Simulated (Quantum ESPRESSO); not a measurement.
## Quantum ESPRESSO run on Sb (Pm-3m, 1 atom in the cell): self-consistent single point

Computed with LDA (PZ), PSlibrary ultrasoft (LDA) pseudopotentials (plane waves; Quantum ESPRESSO 7.5).

Input:

```fortran
&CONTROL
  calculation = 'scf'
  prefix = 'Sb'
  outdir = './work'
  pseudo_dir = './'
  tprnfor = .true.
  tstress = .true.
/
&SYSTEM
  ibrav = 1
  celldm(1) = 5.80918818
  nat = 1
  ntyp = 1
  ecutwfc = 30
  ecutrho = 180
  occupations = 'smearing'
  smearing = 'gauss'
  degauss = 0.0073499
/
&ELECTRONS
  conv_thr = 1.0d-10
  mixing_beta = 0.4
/
ATOMIC_SPECIES
Sb   121.7600  Sb.pz-n-rrkjus_psl.1.0.0.UPF
ATOMIC_POSITIONS {angstrom}
Sb    0.00000000    0.00000000    0.00000000
K_POINTS {automatic}
11 11 11  0 0 0
```

The program printed (abridged):

```
     file Sb.pz-n-rrkjus_psl.1.0.0.UPF: wavefunction(s)  5S renormalized
     G-vector sticks info
     --------------------
     sticks:   dense  smooth     PW     G-vecs:    dense   smooth      PW
     Sum         489     325    109                 8025     4385     847

     bravais-lattice index     =            1
     lattice parameter (alat)  =       5.8092  a.u.
     unit-cell volume          =     196.0407 (a.u.)^3
     number of atoms/cell      =            1
     number of atomic types    =            1
     number of electrons       =         5.00
     number of Kohn-Sham states=            7
     kinetic-energy cutoff     =      30.0000  Ry
     charge density cutoff     =     180.0000  Ry
     scf convergence threshold =      1.0E-10
     mixing beta               =       0.4000
     number of iterations used =            8  plain     mixing
     Exchange-correlation= LDA
                           (   1   1   0   0   0   0   0)

     crystal axes: (cart. coord. in units of alat)
               a(1) = (   1.000000   0.000000   0.000000 )
               a(2) = (   0.000000   1.000000   0.000000 )
               a(3) = (   0.000000   0.000000   1.000000 )

     reciprocal axes: (cart. coord. in units 2 pi/alat)
               b(1) = (  1.000000  0.000000  0.000000 )
               b(2) = (  0.000000  1.000000  0.000000 )
               b(3) = (  0.000000  0.000000  1.000000 )

     ./Sb.pz-n-rrkjus_psl.1.0.0.UPF
     Pseudo is Ultrasoft + core correction, Zval =  5.0
     Using radial grid of 1243 points,  6 beta functions with:
     Q(r) pseudized with 0 coefficients

     atomic species   valence    mass     pseudopotential
     Sb                5.00   121.76000     Sb( 1.00)

     48 Sym. Ops., with inversion, found

   Cartesian axes

     site n.     atom                  positions (alat units)
         1        Sb     tau(   1) = (   0.0000000   0.0000000   0.0000000  )

     number of k points=    56  Gaussian smearing, width (Ry)=  0.0073
                       cart. coord. in units 2pi/alat
        k(    1) = (   0.0000000   0.0000000   0.0000000), wk =   0.0015026
        k(    2) = (   0.0000000   0.0000000   0.0909091), wk =   0.0090158
        k(    3) = (   0.0000000   0.0000000   0.1818182), wk =   0.0090158
   [... 53 lines left out ...]

     Dense  grid:     8025 G-vectors     FFT dimensions: (  25,  25,  25)

     Smooth grid:     4385 G-vectors     FFT dimensions: (  24,  24,  24)

     Initial potential from superposition of free atoms

     starting charge       4.9995, renormalised to       5.0000

     Self-consistent Calculation

     iteration #  1     ecut=    30.00 Ry     beta= 0.40
     Davidson diagonalization with overlap
     ethr =  1.00E-02,  avg # of iterations =  6.2

     Threshold (ethr) on eigenvalues was too large:
     Diagonalizing with lowered threshold

     Davidson diagonalization with overlap
     c_bands:  1 eigenvalues not converged
     ethr =  4.49E-05,  avg # of iterations =  6.0

     total energy              =     -20.00700838 Ry
     estimated scf accuracy    <       0.00222586 Ry

     iteration #  2     ecut=    30.00 Ry     beta= 0.40
     Davidson diagonalization with overlap
     ethr =  4.45E-05,  avg # of iterations =  1.1

     total energy              =     -20.00691899 Ry
     estimated scf accuracy    <       0.00078160 Ry

     iteration #  3     ecut=    30.00 Ry     beta= 0.40
     Davidson diagonalization with overlap
     ethr =  1.56E-05,  avg # of iterations =  1.3

     total energy              =     -20.00692942 Ry
     estimated scf accuracy    <       0.00000139 Ry

   [... 2 blocks of this kind left out ...]

     iteration #  6     ecut=    30.00 Ry     beta= 0.40
     Davidson diagonalization with overlap
     ethr =  6.82E-11,  avg # of iterations =  3.1

     total energy              =     -20.00693162 Ry
     estimated scf accuracy    <          2.8E-09 Ry

     iteration #  7     ecut=    30.00 Ry     beta= 0.40
     Davidson diagonalization with overlap
     ethr =  5.65E-11,  avg # of iterations =  1.2

     End of self-consistent calculation

          k = 0.0000 0.0000 0.0000 (   515 PWs)   bands (ev):

    -6.0110   9.9486   9.9486   9.9486  13.8905  13.8905  14.9481

          k = 0.0000 0.0000 0.0909 (   530 PWs)   bands (ev):

    -5.8887   8.5209  10.0683  10.0683  13.9975  14.5736  16.0177

   [... 54 blocks of this kind left out ...]

     the Fermi energy is     6.5042 ev

!    total energy              =     -20.00693162 Ry
     estimated scf accuracy    <          3.6E-12 Ry
     smearing contrib. (-TS)   =      -0.00024274 Ry
     internal energy E=F+TS    =     -20.00668888 Ry

     The total energy is F=E-TS. E is the sum of the following terms:
     one-electron contribution =       4.10096472 Ry
     hartree contribution      =       0.38487024 Ry
     xc contribution           =     -12.28213656 Ry
     ewald contribution        =     -12.21038728 Ry

     convergence has been achieved in   7 iterations

     Forces acting on atoms (cartesian axes, Ry/au):

     atom    1 type  1   force =     0.00000000    0.00000000    0.00000000

     Total force =     0.000000     Total SCF correction =     0.000000

          total   stress  (Ry/bohr**3)                   (kbar)     P=      -18.85
  -0.00012813   0.00000000   0.00000000          -18.85        0.00        0.00
   0.00000000  -0.00012813   0.00000000            0.00      -18.85        0.00
   0.00000000   0.00000000  -0.00012813            0.00        0.00      -18.85

   JOB DONE.
```

The run converged in 7 iterations.

This is simple cubic antimony, not the rhombohedral (A7) phase that is stable at ambient conditions. The starting cell comes from a database of computed structures, without a prior relaxation at this level. Its lattice was rescaled by up to half a per cent. Spin-orbit coupling is off.
